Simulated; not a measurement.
Starting geometry of a relaxation of a model of amorphous Ba$_{12}$Zr$_{12}$O$_{36}$, as a machine-learned potential (CHGNet) left it. It is a model cell: composition and starting density were chosen by hand, and all elements were melted together.

```yaml
crystal:
  lattice:
    - [10.10046, 0.00000, 0.00000]
    - [0.00000, 10.10046, 0.00000]
    - [0.00000, 0.00000, 10.10046]
  atoms:
    - { symbol: Ba, position: [0.83106, 0.94933, 0.86499] }
    - { symbol: Ba, position: [0.33634, 0.49047, 0.70822] }
    - { symbol: Ba, position: [0.70786, 0.31524, 0.83228] }
    - { symbol: Ba, position: [0.43321, 0.02097, 0.24024] }
    - { symbol: Ba, position: [0.63601, 0.68060, 0.69344] }
    - { symbol: Ba, position: [0.97624, 0.98905, 0.20763] }
    - { symbol: Ba, position: [0.01014, 0.58387, 0.77490] }
    - { symbol: Ba, position: [0.36405, 0.40329, 0.11613] }
    - { symbol: Ba, position: [0.93815, 0.50987, 0.37394] }
    - { symbol: Ba, position: [0.72133, 0.14554, 0.51163] }
    - { symbol: Ba, position: [0.19471, 0.19438, 0.45529] }
    - { symbol: Ba, position: [0.69538, 0.80106, 0.35946] }
    - { symbol: Zr, position: [0.05011, 0.82061, 0.52399] }
    - { symbol: Zr, position: [0.70494, 0.22504, 0.16546] }
    - { symbol: Zr, position: [0.01703, 0.28649, 0.09770] }
    - { symbol: Zr, position: [0.41930, 0.73610, 0.98298] }
    - { symbol: Zr, position: [0.43288, 0.96705, 0.61613] }
    - { symbol: Zr, position: [0.07394, 0.21818, 0.78235] }
    - { symbol: Zr, position: [0.72250, 0.61182, 0.07214] }
    - { symbol: Zr, position: [0.18107, 0.90087, 0.87221] }
    - { symbol: Zr, position: [0.39918, 0.12583, 0.89415] }
    - { symbol: Zr, position: [0.54760, 0.46155, 0.41534] }
    - { symbol: Zr, position: [0.10423, 0.67960, 0.12062] }
    - { symbol: Zr, position: [0.30065, 0.67585, 0.39637] }
    - { symbol: O, position: [0.61357, 0.41969, 0.59923] }
    - { symbol: O, position: [0.89500, 0.15990, 0.71889] }
    - { symbol: O, position: [0.50062, 0.56359, 0.92444] }
    - { symbol: O, position: [0.30033, 0.29643, 0.88028] }
    - { symbol: O, position: [0.58931, 0.77375, 0.09294] }
    - { symbol: O, position: [0.08839, 0.47756, 0.14191] }
    - { symbol: O, position: [0.79427, 0.65870, 0.89093] }
    - { symbol: O, position: [0.03815, 0.83852, 0.01152] }
    - { symbol: O, position: [0.56919, 0.29404, 0.30494] }
    - { symbol: O, position: [0.52969, 0.18534, 0.04465] }
    - { symbol: O, position: [0.09750, 0.07930, 0.93476] }
    - { symbol: O, position: [0.21605, 0.67615, 0.93059] }
    - { symbol: O, position: [0.99960, 0.35858, 0.90284] }
    - { symbol: O, position: [0.67983, 0.55455, 0.29979] }
    - { symbol: O, position: [0.62253, 0.91009, 0.58244] }
    - { symbol: O, position: [0.70440, 0.04404, 0.26315] }
    - { symbol: O, position: [0.40979, 0.80711, 0.78449] }
    - { symbol: O, position: [0.30873, 0.87362, 0.47028] }
    - { symbol: O, position: [0.34131, 0.46434, 0.38342] }
    - { symbol: O, position: [0.10147, 0.74815, 0.31644] }
    - { symbol: O, position: [0.17445, 0.64162, 0.55143] }
    - { symbol: O, position: [0.31608, 0.68688, 0.17645] }
    - { symbol: O, position: [0.89107, 0.28029, 0.26175] }
    - { symbol: O, position: [0.34625, 0.95038, 0.00146] }
    - { symbol: O, position: [0.12421, 0.35077, 0.64017] }
    - { symbol: O, position: [0.05074, 0.84903, 0.72582] }
    - { symbol: O, position: [0.26418, 0.05257, 0.73534] }
    - { symbol: O, position: [0.72187, 0.41204, 0.06282] }
    - { symbol: O, position: [0.48879, 0.66034, 0.47371] }
    - { symbol: O, position: [0.54281, 0.10818, 0.76209] }
    - { symbol: O, position: [0.43569, 0.11471, 0.48831] }
    - { symbol: O, position: [0.84802, 0.15477, 0.03159] }
    - { symbol: O, position: [0.00354, 0.00007, 0.45886] }
    - { symbol: O, position: [0.88735, 0.67438, 0.16626] }
    - { symbol: O, position: [0.88119, 0.71513, 0.53530] }
    - { symbol: O, position: [0.17009, 0.20056, 0.19104] }
```

Level of theory: PBE, scalar-relativistic without spin-orbit coupling (plane waves to 420 eV, PAW). Sampling: the zone centre alone; Fermi-Dirac width 0.02 eV; no spin polarisation. The cell may change its volume, not its shape.

Cut-offs for bonds: Ba-Ba 4.73 Å, Ba-Zr 4.07 Å, Ba-O 3.66 Å, Zr-Zr 3.41 Å, Zr-O 2.88 Å, O-O 1.58 Å. Two cations that share two anions don't count as bonded, nor two that share one unless they lie closer than Ba-Ba 4.60 Å, Ba-Zr 3.96 Å, Zr-Zr 3.32 Å.

**Question.** What does the relaxation do?

**Answer.** The energy falls by 16 meV/atom in 43 steps, and the largest force component goes from 0.48 to 0.021 eV/Å. Self-consistency was reached. The volume changes by +1.5 %, to 1045.5 Å³ (the energy change holds a step of up to some meV/atom where a fresh plane-wave basis is taken at the new cell). Stress components of up to 1.8 GPa stay. Mean coordination at one set of cut-offs (metal atoms count anions alone where O, N, F or Cl are present): Ba 8.33 to 7.67, Zr 5.92 to 5.67, O 4.75 to 4.44.

**Question.** How do the atoms move (Å, apart from the cell's own change and a common shift)?

**Answer.** 
```tsv
atom	dx	dy	dz
O32	1.20	0.62	0.92
O58	0.18	0.92	-0.45
O54	-0.02	0.92	-0.12
Ba4	0.09	-0.80	-0.33
Zr15	-0.56	0.50	0.13
Ba2	0.20	-0.66	-0.29
O27	-0.52	-0.50	-0.10
Ba12	0.50	0.35	0.34
Ba10	-0.61	0.28	0.05
O60	-0.54	0.40	-0.04
O38	0.44	0.48	-0.03
O30	-0.51	0.39	0.01
O41	0.23	-0.52	-0.24
Zr22	0.22	0.49	-0.27
Ba11	-0.07	-0.59	-0.09
O35	-0.41	-0.26	-0.32
O55	-0.03	-0.54	-0.19
O53	0.04	0.50	-0.25
O51	0.39	-0.40	-0.01
Zr17	-0.07	-0.54	-0.15
O25	0.22	0.28	-0.41
O48	0.38	-0.12	-0.37
O49	0.13	-0.50	-0.16
O33	-0.08	0.49	-0.20
O42	-0.47	-0.19	0.18
Ba9	0.18	-0.20	0.45
Zr16	-0.01	-0.38	-0.35
O44	-0.10	-0.40	0.28
O29	-0.03	-0.37	-0.33
O28	-0.30	-0.39	-0.02
Ba1	-0.08	0.28	-0.38
O52	0.37	0.18	0.18
O57	-0.20	-0.39	-0.08
Zr19	0.36	0.21	0.09
Ba3	0.18	0.36	0.13
Ba6	-0.17	0.32	-0.21
Ba8	-0.32	-0.22	0.09
O47	-0.36	0.01	0.17
Zr23	0.08	0.29	0.25
O39	0.06	0.09	0.37
O59	0.13	-0.21	0.27
O56	-0.29	0.21	-0.04
O31	0.06	-0.35	-0.05
O43	0.24	0.11	0.25
O45	0.02	-0.31	0.16
Ba7	0.25	0.05	0.19
O36	-0.10	0.26	0.14
O40	-0.29	0.08	0.01
O46	-0.04	-0.19	0.21
Ba5	0.26	-0.09	-0.04
Zr14	-0.25	0.01	0.05
O26	-0.12	0.22	-0.03
Zr13	0.10	-0.15	0.17
Zr21	0.18	0.05	-0.16
Zr20	0.09	0.08	0.19
O50	0.15	-0.07	0.15
Zr24	-0.08	-0.16	0.12
O34	-0.19	0.01	0.06
Zr18	-0.09	0.04	0.09
O37	-0.03	0.05	0.02
```
